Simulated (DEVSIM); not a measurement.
Device: In0.49Ga0.51P n-p junction from an implanted or diffused profile, at 350 K.

```csv
layer (left to right),material,thickness (μm),Na (cm⁻³),τn (s),τp (s)
1,In0.49Ga0.51P,3.30,3.7e15,3.5e-9,3.5e-9
```

Added donor profile: 1.5e17 cm⁻³ × exp(−(x − 0.034 μm)²/(2·(0.03 μm)²)). Left contact: ohmic. Right contact: ohmic. Voltage is applied to the left contact. Recombination: SRH at mid-gap. Mobility is constant in doping. Where it depends on doping, it is μmin + (μ − μmin)/(1 + (N/Nref)^α).

Constants are typed, rounded textbook-type inputs, not results; the design itself was drawn at random and stands for no fabricated device. Values at 300 K; Nc and Nv go as T^1.5, mobilities as T to minus their exponent, the gap by Varshni's rule with the affinity fixed. The table also holds parameters that only a changed run uses.

```csv
parameter,In0.49Ga0.51P
gap (eV),1.89
affinity (eV),4
permittivity,11.8
Nc (cm⁻³),9e17
Nv (cm⁻³),1.3e19
μn (cm²/Vs),1500
μp (cm²/Vs),80
"μn,min",400
"μp,min",15
"Nref,n",2e16
"Nref,p",1.5e17
αn,0.7
αp,0.8
T exponent of μn,1.66
T exponent of μp,2
Cn (cm⁶/s),3e-30
Cp (cm⁶/s),3e-30
Varshni α (eV/K),0.0005
Varshni β (K),250
```

Model (solved in DEVSIM): 1D drift-diffusion, Boltzmann statistics, complete ionisation; no tunnelling, impact ionisation, image-force lowering or self-heating.

Base results: potential step across the device at zero bias (V) 1.535.

**Question.** What follows from this one change: doping Na of layer 1 3.7e+15 → 1.1e+17 cm^-3?

**Answer.** potential step across the device at zero bias 1.535 → 0.038 V.

**Question.** What follows from this one change: temperature 350 → 250 K?

**Answer.** potential step across the device at zero bias 1.535 → 1.692 V.

**Question.** What follows from this one change: peak of the profile 1.5e+17 → 1.5e+16 cm^-3?

**Answer.** potential step across the device at zero bias 1.535 → 1.448 V.
